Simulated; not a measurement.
Input and output of a self-consistent single point for CaF2 (Fm-3m, 3 atoms in the cell) (unnamed code).

Level of theory: PBE (plane waves, PAW; the unnamed code).

```xyz
3
Lattice="0.0000 2.6905 2.6905 2.6905 0.0000 2.6905 2.6905 2.6905 0.0000" Properties=species:S:1:pos:R:3 pbc="T T T"
Ca     0.0000     0.0000     0.0000
F      4.0357     4.0357     4.0357
F      1.3452     1.3452     1.3452
```

Reference input (self-consistent single point, DFT, PBE, plane waves, default PAW files): basis.ecutwfc = 420 eV; kpoints.mp_grid.grid = 11 11 11; hamiltonian.xc = pbe; hamiltonian.pseudopotentials = {kind: paw} (the program's default PAW files); scf.occupations.method = fixed. This run's input differs from it in these lines:

Unnamed-code input:
```diff
@@ -12,3 +12,3 @@
 kpoints:
-  mp_grid: { grid: [11, 11, 11] }
+  mp_grid: { grid: [6, 6, 6] }
 hamiltonian:
```

The program printed (abridged):

```
SCF iter   1: F=—  HF=-3439.755171 eV  |F-HF|=—  |Δ(HF+E_count)|=         —  Δρ=1.19e-3  dr2=4.01e-4  ethr=1.77e-3  ⟨swp⟩=4.5  Hψ=1311  notcnv=0  defer=12
all-band conjugate gradients solve this SCF's bands
preconditioner: auto → none
SCF iter   2: F=—  HF=-3439.755588 eV  |F-HF|=—  |Δ(HF+E_count)|=   4.17e-4  Δρ=1.35e-3  dr2=4.98e-4  ethr=1.67e-6  ⟨swp⟩=2.2  Hψ=609  notcnv=0  defer=29
SCF iter   3: F=—  HF=-3439.755490 eV  |F-HF|=—  |Δ(HF+E_count)|=   9.79e-5  Δρ=3.75e-4  dr2=4.20e-5  ethr=1.67e-6  ⟨swp⟩=2.0  Hψ=383  notcnv=0  defer=28
SCF iter   4: F=—  HF=-3439.755362 eV  |F-HF|=—  |Δ(HF+E_count)|=   1.27e-4  Δρ=5.90e-5  dr2=4.77e-7  ethr=1.75e-7  ⟨swp⟩=2.0  Hψ=418  notcnv=0  defer=25
SCF iter   5: F=—  HF=-3439.755368 eV  |F-HF|=—  |Δ(HF+E_count)|=   5.49e-6  Δρ=3.54e-5  dr2=3.90e-7  ethr=1.99e-9  ⟨swp⟩=2.0  Hψ=453  notcnv=0  defer=27
SCF iter   6: F=—  HF=-3439.755368 eV  |F-HF|=—  |Δ(HF+E_count)|=   8.00e-8  Δρ=1.73e-5  dr2=1.01e-7  ethr=1.63e-9  ⟨swp⟩=2.0  Hψ=352  notcnv=0  defer=27
SCF iter   7: F=-3439.755368 eV  HF=-3439.755368 eV  |F-HF|=1.38e-8  |Δ(HF+E_count)|=   2.61e-8  Δρ=6.50e-6  dr2=1.51e-8  ethr=4.17e-10  ⟨swp⟩=6.6  Hψ=1308  notcnv=0
SCF 1 converged in 7 iterations: F = -3439.755368 eV  dr2 = 1.51e-8
Free energy (F): -3439.755368 eV
Internal energy: -3439.755368 eV  (E = F + TS)
E sigma→0 (E₀):  -3439.755368 eV
Fermi energy:    3.770936 eV
--- Forces (eV/Å), atoms counted from 1 ---
  atom   1  Ca    -0.00000000     0.00000000     0.00000000
   [... zero for the other atoms too ...]
--- Stress (GPa, compression-positive) ---
        6.516280       0.000000      -0.000000
       -0.000000       6.516280       0.000000
        0.000000      -0.000000       6.516280
  P = ⅓ Tr σ = 6.5163 GPa (65.163 kbar)
  The stress holds the Pulay correction. Without it, at fixed plane waves, as pw.x and ABINIT print it: P = 5.9062 GPa
```

The run converged in 7 iterations. Against the reference run the free energy hardly moves (within 1 meV/atom), the pressure stays at 6.52 GPa and the gap on the mesh goes from 7.586 to 7.573 eV.

The starting cell comes from a database of computed structures (which also holds hypothetical and non-ambient phases and stackings), without a prior relaxation at this level. Its lattice was rescaled by a random factor within 2.5 % of one. With a pressure of about 7 GPa the cell is away from its equilibrium volume at this level. The unnamed code's pressure includes its estimate of the finite-basis (Pulay) stress. Without the estimate this run gives 5.91 GPa.
